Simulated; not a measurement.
```yaml
crystal:
  lattice:
    - [3.19841, 0.00000, 0.00000]
    - [-1.59920, 2.76990, 0.00000]
    - [0.00000, 0.00000, 26.09474]
  atoms:
    - { symbol: Mg, position: [0.00000, 0.00000, 0.99980] }
    - { symbol: Mg, position: [0.33333, 0.66667, 0.09956] }
    - { symbol: Mg, position: [0.66667, 0.33333, 0.19974] }
    - { symbol: Mg, position: [0.00000, 0.00000, 0.29989] }
    - { symbol: Mg, position: [0.33333, 0.66667, 0.40000] }
    - { symbol: Mg, position: [0.66667, 0.33333, 0.50011] }
    - { symbol: Mg, position: [0.00000, 0.00000, 0.60026] }
    - { symbol: Mg, position: [0.33333, 0.66667, 0.70044] }
    - { symbol: Mg, position: [0.66667, 0.33333, 0.80020] }
    - { symbol: Mg, position: [0.33333, 0.66667, 0.90000] }
```

All values below come from PBE (plane waves to 420 eV, PAW). Spin–orbit coupling is left out. Its k-point mesh 27×27×5, Fermi–Dirac width 0.1 eV.

Problem. This stack holds a planar fault. Which, and at what energy?

Solution. 1 × extrinsic fault in 3C of Mg (in a parent form that need not be the stable one), layers hccccccchc; about -65 mJ/m² each.
